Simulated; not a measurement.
**Point defects in MgB2**

Take a 12-atom supercell of MgB2 (space group P6/mmm, No. 191; a = 3.074 Å, c = 3.528 Å) at its relaxed geometry as the base.

One neutral defect a cell, atoms relaxed at fixed cell.

Method: PBE, no spin-orbit coupling.

```csv
change,largest displacement of a host atom from its site in the perfect cell,pressure
perfect supercell,–,0.0 GPa
"Li interstitial (started 1.57 Å from the nearest host atom), symmetric start",0.36 Å,13.1 GPa
Be on a B site,0.11 Å,7.1 GPa
H interstitial (started 1.76 Å from the nearest host atom),0.13 Å,4.6 GPa
B interstitial (started 1.57 Å from the nearest host atom),[?],[?]
"B interstitial (started 1.76 Å from the nearest host atom), symmetric start",0.01 Å,12.6 GPa
```

Task: Some entries are withheld; estimate them.

Result: 
- B interstitial (started 1.57 Å from the nearest host atom), largest displacement of a host atom from its site in the perfect cell: 0.82 Å
- B interstitial (started 1.57 Å from the nearest host atom), pressure: 6.3 GPa

The cell is small, so the values are those of an ordered compound at a high defect concentration; dilute-limit values will differ. Defects with a symmetric start kept the site's symmetry and may sit on a saddle; the others started slightly shaken. The final runs are not spin-polarised.
